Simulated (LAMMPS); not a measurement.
Impacts with the tilt varied (azimuth 22°, or 0° at normal incidence); first case: 40 independent impacts of a 100 eV Si atom on a fresh (001) slab of C (diamond structure) at 300 K, 0° from the normal (azimuth 0°), each followed for 4.8 ps in a slab 33 Å deep.

Method: classical MD, pair style tersoff/zbl, file SiC.tersoff.zbl (LAMMPS).

| tilt (°) | sputter yield | vacant sites deeper than 4 Å | mean depth of stopped ions | reflected |
|---|---|---|---|---|
| 0 | 0.03 ± 0.02 atoms/ion | 0 | 0.4 ± 0.1 Å | 0 of 40 |
| 7 | 0.05 ± 0.03 atoms/ion | 0 | 0.4 ± 0.2 Å | 0 of 40 |
| 45 | 0.47 ± 0.08 atoms/ion | 0 | -0.4 ± 0.1 Å | 0 of 40 |
| 65 | 0.26 ± 0.09 atoms/ion | 0 | -1.05 ± 0.06 Å | 9 of 35 |

Caution: no electronic stopping, which lengthens ranges.

Caution: depths under zero lie above the old surface, and vacant sites in the top 4 Å, where all these ions stop, aren't counted, so the zeros don't mean an undamaged surface.

Caution: the (001) face starts bulk-cut, without dimer rows.

The ± values are statistical; the model's systematic error is not in them.
